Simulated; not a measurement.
Relaxation of the outer planes of the (100) surface of RuAl in its 1x1 cell (cut with top plane Ru, bottom plane Ru), outermost plane spacing 1.50 Å in the ideal cut (one of several cuts of this face), with 1 Ru a cell over the bulk's ratio.

These are PBE (plane waves to 420 eV, PAW) values and carry that method's errors.

Set-up: 9 atoms, Al4Ru5, 12.0 Å thick at the start; mesh 12x12x1; 0.1 eV smearing; dipole correction on; all atoms relaxed; symmetry of the start imposed; no spin, no spin-orbit, no U.

```csv
plane,atoms,bulk spacing to the next (Å),relaxed spacing (Å),change (%),rumpling (Å)
1,Ru,1.502,1.413,-5.9,0.00
2,Al,1.502,1.473,-1.9,0.00
```
